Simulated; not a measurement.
Candidates (primitive cells; geometry: cell and atoms relaxed with PBEsol):
A. KCl (Fm-3m), a = b = c = 4.414 Å, α = β = γ = 60.00°
B. LuSF (R-3m), a = b = c = 8.536 Å, α = β = γ = 26.30°
C. MgO (Fm-3m), a = b = c = 2.9798 Å, α = β = γ = 60.00°
D. BaO (Fm-3m), a = 3.882 Å, b = 3.882 Å, c = 3.882 Å, α = 60.00°, β = 60.00°, γ = 60.00°
E. BP (F-43m), a = 3.196 Å, b = 3.196 Å, c = 3.196 Å, α = 60.00°, β = 60.00°, γ = 60.00°

Problem. Order them by hole conductivity mass (lowest first) at the level PBEsol, rigid bands.

Solution. E (0.39 mₑ), B (0.74 mₑ), D (0.99 mₑ), C (2.3 mₑ), A (3.5 mₑ)

Masses are for dilute carriers at 300 K, harmonic means over directions unless an axis is named. Spin-orbit coupling is left out.

Formula and space group known from diffraction (Crystallography Open Database), not checked to be the room-temperature form: LuSF (R-3m).
